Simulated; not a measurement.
**CrI₃ in the BiI3 type structure (space group R-3, No. 148; ferromagnetic; layered, stacked along the Cartesian z axis)**

CrI₃ is taken in the trigonal space group R-3, hexagonal axes (No. 148), Pearson symbol hR8. Conventional cell: a = b = 6.6561 Å, c = 18.6217 Å, α = β = 90.00°, γ = 120.00°. Cr on 6c has 6 I at 2.667 Å (octahedral). I on 18f is surrounded by 2 Cr at 2.667 Å (bent). (Neighbours: up to the widest gap in distance over summed covalent radii, below 1.35, at either atom; cation-cation and far metal-metal contacts left out.)
(The calculation used a cell of 8 atoms; values per cell refer to that cell.)

Calculations: PBEsol-D3(BJ) (plane waves to 420 eV, PAW, no spin-orbit coupling), earlier PAW set. k-mesh 6×6×6 (Γ-centred); smearing 0.05 eV (Fermi–Dirac).

| Property | Result |
|---|---|
| Volume per atom | 29.77 Å³ |
| Density | 6.03 g/cm³ |
| Band gap | 0.94 eV, indirect, k = (0.167, 0.167, -1/3) in the run's primitive reciprocal basis → T |
| Magnetic state | ferromagnetic |
| Total energy | -6412.334 eV/atom (σ→0; compares only within this code and set-up) |

Other magnetic orders, which the real material may have, were not ruled out. With I present, leaving out spin-orbit coupling can change the band edges. No phonon test of stability was made.

The program is a code for electronic structure.
